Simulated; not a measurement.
```
CELL_PARAMETERS angstrom
      2.92325     0.00000     0.00000
     -1.46163     2.53161     0.00000
      0.00000     0.00000    29.16112
ATOMIC_POSITIONS crystal
  Au 0.00000 0.00000 0.00018
  Au 0.66667 0.33333 0.08350
  Au 0.33333 0.66667 0.16650
  Au 0.00000 0.00000 0.24982
  Au 0.33333 0.66667 0.33352
  Au 0.00000 0.00000 0.41684
  Au 0.66667 0.33333 0.49983
  Au 0.33333 0.66667 0.58315
  Au 0.66667 0.33333 0.66685
  Au 0.33333 0.66667 0.75017
  Au 0.00000 0.00000 0.83316
  Au 0.66667 0.33333 0.91648
```

Calculation: PBE (plane waves to 420 eV, PAW). Scalar-relativistic, without spin–orbit coupling. Its k-point mesh 27×27×4, Fermi–Dirac width 0.1 eV.

Task: Which polytype is this, and how does it compare with the cubic form?

Result: Au 12R (hcch), stacking ACBABACBCBAC, hexagonality 50 %, space group R-3m (a stacking that need not occur in nature); +3 meV/atom against 3C, layer spacing over a = 0.8313 (ideal 0.8165).
